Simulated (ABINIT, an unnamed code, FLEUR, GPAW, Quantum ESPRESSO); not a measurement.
# Hf₂HC (R-3m, 4 atoms in the cell) computed with different codes at matched settings

Self-consistent single point.

```yaml
crystal:
  lattice:
    - [1.67971, 0.96978, 5.28561]
    - [-1.67971, 0.96978, 5.28561]
    - [0.00000, -1.93956, 5.28561]
  atoms:
    - { symbol: Hf, position: [0.75545, 0.75545, 0.75545] }
    - { symbol: Hf, position: [0.24455, 0.24455, 0.24455] }
    - { symbol: H, position: [0.00000, 0.00000, 0.00000] }
    - { symbol: C, position: [0.50000, 0.50000, 0.50000] }
```

All programs got the same cell, k-point mesh and kind of occupations (in the unnamed code's words: kpoints.mp_grid.grid = 11 11 11; scf.occupations.method = gaussian; scf.occupations.width = 0.272 eV); potentials, basis and cutoffs are each program's usual ones.

```
code                                                                                       model  largest force (eV/Å)           cutoff
----------------  ------------------------------------------------------------------------------  --------------------  ---------------
Quantum ESPRESSO                            PBEsol, GBRV 1.5 ultrasoft (PBESOL) pseudopotentials                 0.555            40 Ry
GPAW                                       PBEsol, GPAW PAW datasets PBEsol (made by gpaw-setup)                 0.499           950 eV
ABINIT            PBEsol, norm-conserving pseudopotentials (PseudoDojo nc-sr-04 PBEsol standard)                 0.566            41 Ha
FLEUR                            PBEsol, all-electron FLAPW (FLEUR), scalar-relativistic valence                 0.551  Kmax 4.1 1/bohr
unnamed                                                          PBEsol, PAW files made with PBE                 0.546           420 eV
```

The spread over the programs that give each value: largest force within 0.067 eV/Å.

The starting cell comes from a database of computed structures (which also holds hypothetical and non-ambient phases and stackings), without a prior relaxation at this level. Its lattice was rescaled by a random factor within 2.5 % of one. On the unnamed code's run: Spin-orbit coupling is off. In the base run, with a pressure of about -13 GPa the cell is away from its equilibrium volume at this level.

Why do the programs differ, and what cannot be compared?

Differences of this kind can come from the potentials, where these differ, and from what each basis and cutoff leave unconverged. The valence holds different numbers of electrons (Quantum ESPRESSO 29, GPAW 29, ABINIT 29, FLEUR 57, the unnamed code 57). The zero of total energies and Fermi levels follows the potentials and each program's conventions, so they are not compared here. FLEUR treats all electrons, but the usual bases taken here (sphere radii, linearisation, local orbitals, empty states) were not tested for convergence, so the values are no reference for the others. At a fixed set of plane waves, as the other plane-wave codes print theirs (Quantum ESPRESSO -13.37 GPa, ABINIT -12.77 GPa), the unnamed code's pressure is -12.98 GPa; with its correction for the finite basis it is -12.85 GPa. The pressure of GPAW is left out: its cutoff lies under the one at which its stress was checked.

Left out of this page: Elk (not drawn, or without a comparable value).

Keys are those of the unnamed code.
